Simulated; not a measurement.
A self-consistent single point of YCo2B2 (I4/mmm, 5 atoms in the cell) with the unnamed code.

Level of theory: PBEsol, PAW files made with PBE (plane waves; the unnamed code).

```yaml
crystal:
  lattice:
    - [-1.74986, 1.74986, 4.65971]
    - [1.74986, -1.74986, 4.65971]
    - [1.74986, 1.74986, -4.65971]
  atoms:
    - { symbol: Y, position: [0.00000, 0.00000, 0.00000] }
    - { symbol: Co, position: [0.75000, 0.25000, 0.50000] }
    - { symbol: Co, position: [0.25000, 0.75000, 0.50000] }
    - { symbol: B, position: [0.65466, 0.65466, 0.00000] }
    - { symbol: B, position: [0.34534, 0.34534, 0.00000] }
```

Reference input (self-consistent single point, DFT, LDA (PW92), plane waves, PAW files made with PBE): basis.ecutwfc = 30.9 Ry; kpoints.mp_grid.grid = 11 11 11; hamiltonian.xc = lda; hamiltonian.pseudopotentials = {kind: paw} (the program's default PAW files); scf.occupations.method = fermi_dirac; scf.occupations.width = 0.0073 Ry. This run's input differs from it in these lines:

Unnamed-code input:
```diff
@@ -17,3 +17,3 @@
 hamiltonian:
-  xc: lda
+  xc: pbesol
   pseudopotentials: { paw: { folder: ./paw }, kind: paw }
```

Log, with long lists cut:

```
SCF iter   1: F=—  HF=-14290.906427 eV  |F-HF|=—  |Δ(HF+E_count)|=         —  Δρ=1.37e-1  dr2=7.98e0  ethr=3.10e-3  ⟨swp⟩=5.1  Hψ=14184  notcnv=0
all-band conjugate gradients solve this SCF's bands
preconditioner: auto → Kerker (q_TF=auto, 2.678 Å⁻¹)
SCF iter   2: F=—  HF=-14289.833160 eV  |F-HF|=—  |Δ(HF+E_count)|=    1.07e0  Δρ=4.03e-2  dr2=1.07e0  ethr=3.10e-3  ⟨swp⟩=2.1  Hψ=6948  notcnv=0
   [... lines left out ...]
SCF iter   8: F=—  HF=-14289.567922 eV  |F-HF|=—  |Δ(HF+E_count)|=   2.21e-6  Δρ=7.01e-5  dr2=2.37e-6  ethr=6.98e-8  ⟨swp⟩=2.2  Hψ=5297  notcnv=0
SCF iter   9: F=-14289.567922 eV  HF=-14289.567922 eV  |F-HF|=1.86e-8  |Δ(HF+E_count)|=   2.34e-7  Δρ=7.16e-6  dr2=3.53e-8  ethr=1.96e-10  ⟨swp⟩=3.7  Hψ=16602  notcnv=0
the search or the solves at the SCF's close seem to have found levels that the self-consistency loop had missed (the run counts 2) …
SCF 1 converged in 9 iterations: F = -14289.567922 eV  dr2 = 3.53e-8
Free energy (F): -14289.567922 eV
Internal energy: -14289.511950 eV  (E = F + TS)
E sigma→0 (E₀):  -14289.539936 eV
Entropy (-TS):   -0.055972 eV (-11.194 meV/atom)
Fermi energy:    15.045846 eV
--- Forces (eV/Å), atoms counted from 1 ---
  atom   1  Y      0.00000000     0.00000000    -0.00000000
  atom   2  Co     0.00000000    -0.00000000     0.00000000
  atom   3  Co     0.00000000     0.00000000     0.00000000
  atom   4  B      0.00000000    -0.00000000    -0.40328764
  atom   5  B     -0.00000000    -0.00000000     0.40328764
--- Stress (GPa, compression-positive) ---
        3.147434      -0.000000       0.000000
       -0.000000       3.147434       0.000000
        0.000000      -0.000000       2.057927
  P = ⅓ Tr σ = 2.7843 GPa (27.843 kbar)
  The stress holds the Pulay correction. Without it, at fixed plane waves, as pw.x and ABINIT print it: P = 2.6702 GPa
```

The run converged in 9 iterations. Against the reference run the pressure goes from -2.67 to 2.78 GPa and the largest force goes from 0.149 to 0.403 eV/Å.

The starting cell comes from a database of computed structures (which also holds hypothetical and non-ambient phases and stackings), without a prior relaxation at this level. Its lattice was rescaled by a random factor within 2.5 % of one. Spin polarisation is off. The unnamed code's pressure includes its estimate of the finite-basis (Pulay) stress.
